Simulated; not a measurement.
## A computed series for CdI2: response to strain

Start from CdI2 in the CdI2 type structure (space group P-3m1, No. 164; a = 4.242 Å, c = 6.822 Å; layered, stacked along the Cartesian z axis). Axes: x lies along a and z along c of the hexagonal cell.

Strains are applied to the cell and any free atomic positions relax.

Computed with PBE-D3(BJ), scalar-relativistic without spin-orbit coupling.

Notes on the quantities. energy relative to the base: free energy F.

| uniaxial strain ε_zz (%) | energy relative to the base (meV/atom) |
|---|---|
| -3 | 2.5 |
| -2.5 | 1.7 |
| -2 | 1.1 |
| -1.5 | 0.6 |
| -1 | ? |
| -0.5 | 0.1 |
| 0 | 0.0 |

### Question
Fit ΔE = Aε² + Bε³ (ε in %) to the rows shown and predict the withheld row.

### Answer
Least squares on the printed values gives A = 0.262 and B = -0.0051 meV/atom (largest residual 0.0 meV/atom); this predicts 0.3 meV/atom, and the run gives 0.3 meV/atom, in agreement.

Stability against distortions was not tested.
